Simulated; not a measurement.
Starting geometry of a relaxation of a model of amorphous Si57N76 on silicon (001), as a relaxation without the moments of this run left it. It is a model cell: composition and starting density were chosen by hand.

```xyz
197
Lattice="10.9400 0.0000 0.0000 0.0000 10.9400 0.0000 0.0000 0.0000 24.8810" Properties=species:S:1:pos:R:3 pbc="T T T"
Si     2.1944     1.0019    24.4608
Si     3.7506     4.0226     0.3524
Si     1.6063     6.9262    23.7484
Si     3.8834     9.2524    24.1218
Si     7.3674     1.7544     0.1644
Si     9.4231     3.0659     0.5279
Si     8.0063     7.3182     0.2919
Si    10.3967    10.6249     0.6142
Si     0.0684     1.9173     1.7020
Si     3.0398    10.7432     1.6109
Si     0.0538     7.7478     0.6738
Si     2.4104     5.4951     1.5993
Si     5.5139     2.7513     1.4070
Si     8.2068    10.9351     1.5881
Si     5.2796     8.3391     1.6654
Si     8.3394     4.7950     1.5933
Si     1.2947     3.7635     2.8379
Si     4.3018     1.3184     2.8159
Si     1.3370     9.7095     2.8065
Si     4.0488     6.7190     2.8548
Si     6.6956     3.9404     2.9785
Si     9.3899     1.2010     3.2305
Si     6.8932     9.4762     2.9679
Si     9.3313     6.4964     2.8682
Si    10.8522    10.7035     4.3887
Si     2.7620     2.4926     4.1890
Si     0.0561     5.2966     4.2140
Si     2.7193     8.1783     4.1133
Si     5.6177     0.0059     4.2564
Si     8.0703     2.6934     4.4542
Si     5.3908     5.3609     4.2759
Si     8.1756     7.9485     4.3418
Si     1.3391     1.1709     5.6201
Si     4.1716     3.8003     5.5305
Si     1.6860     6.6066     5.5268
Si     4.1291     9.6178     5.4534
Si     6.9065     1.1556     5.8369
Si     9.4897     4.0876     5.6835
Si     6.7821     6.6265     5.7199
Si     9.6647     9.1916     5.7506
Si    10.7977     2.5302     6.8738
Si     2.8340    10.8722     6.9912
Si     0.3589     7.8961     6.9340
Si     2.9371     5.0513     7.0134
Si     5.4408     2.5389     7.0527
Si     8.3392    10.6417     7.1051
Si     5.5501     8.2821     6.7918
Si     8.1153     5.2917     7.2338
Si     1.0719     4.1192     8.0364
Si     3.8894     1.4890     8.4656
Si     1.7554     9.2143     8.2695
Si     4.2616     7.3067     8.3925
Si     6.7384     3.8549     8.4942
Si     9.5979     1.1564     8.4580
Si     6.8618     9.3746     8.4259
Si    10.8340     6.1615     8.4514
Si     0.4702    10.8896     9.4785
Si     2.0755     2.8056     9.6906
Si     2.0576     4.3746    11.5258
Si     3.3390     7.4069    10.7237
Si     5.5365     0.1013     9.4957
Si     7.8859     2.2279     9.9100
Si     5.1723     5.2082     9.7412
Si     8.7254     7.0521     9.9299
Si     5.2321     1.9922    19.9952
Si     2.2852     6.4802    20.6521
Si    10.2898    10.9227    23.0353
Si     1.1802     0.6763    11.7883
Si     1.1100     8.7001    11.7014
Si     4.0092     9.2933    19.5540
Si     0.2384     1.1195    13.9013
Si     8.6046     7.3590    18.1832
Si     9.7824     1.6126    17.7841
Si     3.9157    10.1722    12.1023
Si     8.3706     5.3580    14.8284
Si     9.5861     2.7916    22.6130
Si     8.2255     2.6666    13.1619
Si     3.5945     0.3909    20.5583
Si     0.1936     3.8758    16.8834
Si     1.3696     4.3687    21.5550
Si     6.8466    10.5450    11.6523
Si     7.1286     5.5659    18.4255
Si    10.0872     3.3252    19.7528
Si     1.2206     9.1662    14.8429
Si     3.3150     5.0283    15.1872
Si     6.3812     7.3471    16.3639
Si     6.9785     2.1310    22.6340
Si     8.6232     6.1504    20.6275
Si     6.2405     3.0097    17.4723
Si     6.4702     8.3829    23.5379
Si     9.4599     9.3376    20.2138
Si     4.2771     6.3871    22.8151
Si     1.3720     1.7902    21.6164
Si    10.9116     5.1228    12.2879
Si     8.7232     3.7756    16.5686
Si     0.2816     8.6884    18.7512
Si     0.4307     5.7842    19.0981
Si     2.0930     2.1565    18.6233
Si     8.3727     0.8037    15.0428
Si     5.6613     7.0153    20.7408
Si    10.8616     6.7558    16.4167
Si     7.6690     1.0159    19.6817
Si     2.6338    10.3692    17.0211
Si     4.3220     4.8998    12.4275
Si     5.7552     6.9894    13.9666
Si     0.3352     0.1372    16.8211
Si     3.7884     3.1256    23.0171
Si     7.3999     4.6587    11.7804
Si     5.3957     1.0125    14.2712
Si     0.0564     6.8490    10.6745
Si     6.4917     7.5632    11.0801
Si     4.5792     0.3011    22.6909
Si     2.1102     2.7953    15.8657
Si     5.5531    10.8997    17.5461
Si     4.6229     4.7050    17.2036
Si     8.6584     4.9726    23.3947
Si     0.3264     6.8548    13.9531
Si     9.6102     7.9779    22.8315
Si     3.2105     1.9816    13.3920
Si     4.5301     9.6648    15.0648
Si     6.7788     9.3440    18.7176
N      0.2211     2.8195    18.3997
N      4.0385    10.0953    17.9321
N      1.1320     9.7497    17.6796
N      9.1006     1.9134    19.3898
N      1.6738     4.9576    19.9747
N      9.1053     6.2980    22.2775
N      2.8682     8.0604     9.1120
N      9.5381     1.7622    13.8957
N     10.0013     3.8817    23.9180
N      5.8729     7.1016    22.5038
N      2.8696     0.6308    12.2416
N      2.9425     8.7112    11.8025
N      9.1312     1.1766    22.5922
N      8.0682    10.2759    19.5311
N      4.0171     9.3686     0.9684
N     10.9302     3.0928    21.3371
N      5.6095     8.5106    19.7814
N      7.6775     6.2224    11.0586
N      5.6543     4.6178    11.3952
N      0.5604     5.4843    17.4128
N      2.8189     9.7454    15.4083
N      9.0447     6.1430     8.4622
N      5.1295     2.0141    22.8896
N      7.0045     1.6447    13.9818
N      1.1264     7.3628    19.5947
N      3.9812     6.4604    21.0266
N      6.3213     7.8498     0.3575
N      5.2496     8.1197    15.2784
N      7.9939     3.6292    22.3832
N      1.0750     7.5506    15.4755
N      2.9321     2.6109    24.4882
N      1.6018     5.9320    22.3011
N      0.9098     0.9293    23.0339
N      9.9144     9.4623    21.9023
N      5.3064     0.1512    15.8515
N     10.1774     7.7633    17.6389
N      8.6428     1.9919    16.5255
N      0.5139    10.1769    11.0781
N      0.0857     7.8151    23.8112
N      7.6165     3.9821    17.9862
N      0.2389    10.6643    15.1271
N      2.4674     3.1113    21.9190
N      8.2163     8.3542    23.7755
N      8.7797     7.7414    19.9270
N      6.2060     1.4312    18.4540
N      0.6281     8.5145    13.3192
N      9.9242     6.2153    15.0224
N      7.9939     5.5985    24.8736
N      5.7667     6.0609    17.4259
N      4.0363     5.5784     8.3281
N      4.1780     4.7566    23.5737
N      3.2052     5.7327    11.2777
N      6.6982     1.5421    20.9707
N      7.9060     4.4073    13.4482
N      7.4964     8.3688     9.7750
N      1.3523     6.5166     0.5972
N      8.1292     3.0774    11.4144
N      0.4709     9.3129     1.2884
N      4.5835     5.6699    13.9315
N      9.8029     5.0745    19.7484
N      3.2321    10.7848    23.6810
N      7.3684     8.3300    17.4355
N      3.2412     7.6479    23.5953
N      1.0852     1.4719    10.2200
N      9.4175     7.4812     1.3541
N      7.1442     6.5739    14.9878
N      5.4113     9.7346    23.2566
N      3.2402     3.5752    12.6561
N      1.9068     1.1109    17.0530
N      5.0578     7.0661    10.0773
N      6.8985     5.8618    20.1538
N      1.6971     2.0421    14.3413
N      6.9116     0.8487    10.3289
N      4.8993    10.3439    13.5287
N      5.1926    10.1469    10.9536
N      1.9372     1.0181    20.1668
```

These are PBE, scalar-relativistic without spin-orbit coupling (plane waves to 420 eV, PAW) values and carry that method's errors. Sampling: the zone centre alone; Fermi-Dirac width 0.01 eV; collinear spin, started from moments on atoms (at the end a net moment of 0.0 μB, with unpaired spins of both signs, a broken-symmetry state; no other order was tried). The cell may change along c alone.

Cut-offs for bonds: Si-Si 2.60 Å, Si-N 2.14 Å, N-N 1.70 Å. Two cations that share two anions don't count as bonded, nor two that share one unless they lie closer than Si-Si 2.38 Å.

What does the relaxation do?

The energy falls by 0 meV/atom in 4 steps, and the largest force component goes from 0.28 to 0.029 eV/Å. Self-consistency was reached. The volume changes by -0.0 %, to 2977.1 Å³ (the energy change holds a step of up to some meV/atom where a fresh plane-wave basis is taken at the new cell). Stress components of up to 3.1 GPa stay. Mean coordination at one set of cut-offs (metal atoms count anions alone where O, N, F or Cl are present; crystal and film together): Si 3.88 to 3.88, N 3.05 to 3.05.

Which atom moves most, and how (Å, apart from the cell's own change and a common shift)?


```tsv
atom	dx	dy	dz
Si99	0.00	-0.02	0.00
```
